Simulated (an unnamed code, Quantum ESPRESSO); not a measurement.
An unnamed-code input for a self-consistent single point of HgF (I4/mmm, 4 atoms in the cell) (DFT, LDA (PW92), plane waves, PAW files made with PBE):

Unnamed-code input:
```yaml
crystal:
  lattice:
    - [-1.798740, 1.798740, 5.429968]
    - [1.798740, -1.798740, 5.429968]
    - [1.798740, 1.798740, -5.429968]
  atoms:
    - { symbol: Hg, position: [0.884520, 0.884520, 0.000000] }
    - { symbol: Hg, position: [0.115480, 0.115480, 0.000000] }
    - { symbol: F, position: [0.688150, 0.688150, 0.000000] }
    - { symbol: F, position: [0.311850, 0.311850, 0.000000] }
kpoints:
  mp_grid:
    grid: [9, 9, 9]
hamiltonian:
  xc: lda
  pseudopotentials:
    paw: { folder: ./paw }
    kind: paw
scf:
  occupations:
    method: fixed
output:
  forces: true
  eigenvalues: true
  stress: true
```

Q: Give the Quantum ESPRESSO input for the same structure, mesh, smearing and functional.

A: This is the input that was run; spellings and numerical settings could be chosen otherwise.

```fortran
&control
  calculation = 'scf',
  outdir = './tmp',
  pseudo_dir = './',
  verbosity = 'high',
  tprnfor = .true.,
  tstress = .true.,
/
&system
  ibrav = 0,
  nat = 4,
  ntyp = 2,
  ecutwfc = 40,
  ecutrho = 200,
  occupations = 'fixed',
  nbnd = 25,
/
&electrons
  conv_thr = 1.0d-10,
  mixing_beta = 0.7,
/
ATOMIC_SPECIES
Hg   200.5920  hg_lda_v1.uspp.F.UPF
F     18.9984  f_lda_v1.4.uspp.F.UPF
ATOMIC_POSITIONS crystal
Hg    0.884520000    0.884520000    0.000000000
Hg    0.115480000    0.115480000    0.000000000
F     0.688150000    0.688150000    0.000000000
F     0.311850000    0.311850000    0.000000000
K_POINTS automatic
9 9 9  0 0 0
CELL_PARAMETERS angstrom
  -1.798740000     1.798740000     5.429968000
   1.798740000    -1.798740000     5.429968000
   1.798740000     1.798740000    -5.429968000
```

Basis, cutoffs, solver keys and any potentials are the target program's own. This input uses DFT, LDA (PZ), plane waves, GBRV 1.5 ultrasoft (LDA) pseudopotentials. LDA parametrisations can differ slightly between programs.

The starting cell comes from a database of computed structures (which also holds hypothetical and non-ambient phases and stackings), without a prior relaxation at this level. Its lattice was rescaled by a random factor within 2.5 % of one.
